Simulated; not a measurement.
zinc blende HgS, (111) cell, strained to MgSe (HgS held in this type, which need not be the stable form; held in plane at the lattice of MgSe): strain +0.05 and +0.05 % in plane, -0.08 % along the normal after relaxing.

```yaml
crystal:
  lattice:
    - [4.23909, 0.00000, 0.00000]
    - [-2.11954, 3.67116, 0.00000]
    - [0.00000, 0.00000, 10.36933]
  atoms:
    - { symbol: Hg, position: [0.00000, 0.00000, 0.99983] }
    - { symbol: S, position: [0.00000, 0.00000, 0.25017] }
    - { symbol: Hg, position: [0.33333, 0.66667, 0.33316] }
    - { symbol: S, position: [0.33333, 0.66667, 0.58350] }
    - { symbol: Hg, position: [0.66667, 0.33333, 0.66650] }
    - { symbol: S, position: [0.66667, 0.33333, 0.91684] }
```

Methods: PBE (plane waves to 420 eV, PAW); PBE with spin-orbit coupling (plane waves to 420 eV, PAW); HSE06 (plane waves to 420 eV, PAW); HSE06 with spin-orbit coupling (plane waves to 420 eV, PAW). Geometries and values that name no level are of the first. Values not marked SOC have no spin–orbit coupling. Its k-point mesh 9×9×3, Fermi–Dirac width 0.01 eV. HSE06 ran on meshes of its own (6×6×2); its edges and gaps are taken over the mesh and over extra points off it, mostly where PBE has its edges.

All levels ran on one geometry.

| level | mesh | gap (eV) | valence edge over the mean potential (eV) | conduction edge (eV) |
|---|---|---|---|---|
| PBE | 9×9×3 | under 0.05 | – | – |
| HSE06 | 6×6×2 | ? | ? | ? |
| PBE+SOC | 9×9×3 | under 0.05 | – | – |
| HSE06+SOC | 6×6×2 | ? | ? | ? |

### Question
Complete the blanks.

### Answer

- HSE06, gap (eV): 0.31
- HSE06, valence edge over the mean potential (eV): 1.42
- HSE06, conduction edge (eV): 1.73
- HSE06+SOC, gap (eV): 0.28
- HSE06+SOC, valence edge over the mean potential (eV): 1.44
- HSE06+SOC, conduction edge (eV): 1.72
